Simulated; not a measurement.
System: 1T (CdI2-type) MgBr2. Method: PBE-D4 (plane waves, PAW).

Numerical settings: plane-wave cutoff 500 eV, scalar-relativistic PAW data made under PBE.

Computed at the level's own relaxed cell.

Task: Predict the equilibrium volume per atom, lattice parameter a and c axis length.

Result: 
- equilibrium volume per atom: 26.75 Å³/atom
- lattice parameter a: 3.829 Å
- c axis length: 6.319 Å

Static lattice: no zero-point or thermal effects.
